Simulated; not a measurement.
The parent structure is MoSe$_{2}$ in the 2H-MoS2 type structure (space group P6_3/mmc, No. 194; a = 3.2278 Å, c = 12.3469 Å; layered, stacked along the Cartesian z axis).

Now apply this change: W takes the place of Mo on all its sites, then cell and atoms are relaxed.

Levels (PAW): PBEsol-D3(BJ) (420 eV, spin-orbit coupling left out); r2SCAN (500 eV, no spin-orbit coupling); HSE06 (420 eV, without spin-orbit coupling).

At the geometry relaxed with PBEsol-D3(BJ), these levels gave the following band gaps, in shuffled order: (a) 0.68 eV, (b) 1.14 eV, (c) 0.83 eV.

Match each gap to its level.

(a) PBEsol-D3(BJ); (b) HSE06; (c) r2SCAN.

Single points use the geometry relaxed with PBEsol-D3(BJ). HSE06 was sampled on its mesh, a few special points and the semilocal edge points, so its gap is an upper bound. Spin-orbit coupling, missing from the scalar runs, can matter with W. Whether these cells are dynamically stable was not tested.
